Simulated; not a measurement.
TiAl under a change: Al → Sc

Start from TiAl (space group P4/mmm, No. 123; a = 2.824 Å, c = 4.071 Å).

One thing is altered: every Al is replaced by Sc; the structure is relaxed again.

The values are results of DFT with PBE, PAW potentials and a 420 eV plane-wave cutoff, spin-orbit coupling left out, earlier PAW set, not measurements. k-mesh 15×15×11 (Γ-centred); smearing 0.05 eV (Fermi–Dirac), for the changed cell.

```json
[
 {"quantity": "volume per atom", "base": "16.23 Å³", "changed": "20.53 Å³", "shift": "+4.294 Å³"},
 {"quantity": "density", "base": "3.83 g/cm³", "changed": "3.75 g/cm³", "shift": "-0.074 g/cm³"},
 {"quantity": "lattice parameter a", "base": "2.824 Å", "changed": "3.055 Å", "shift": "+0.231 Å"},
 {"quantity": "c/a ratio", "base": "1.441", "changed": "1.439", "shift": "-0.002"},
 {"quantity": "space group", "base": "P4/mmm (No. 123)", "changed": "P4/mmm (No. 123)", "shift": "–"},
 {"quantity": "shortest interatomic distance", "base": "2.824 Å", "changed": "3.055 Å", "shift": "+0.231 Å"},
 {"quantity": "band gap", "base": "zero", "changed": "zero", "shift": "–"}
]
```

No phonon test of stability was made. As relaxed here, ScTi is a hypothetical phase, not in the database extracts checked. The final runs are not spin-polarised. An odd electron count without spin: ScTi and TiAl. ScTi has a high density of states at the Fermi level and may be magnetic at this level.
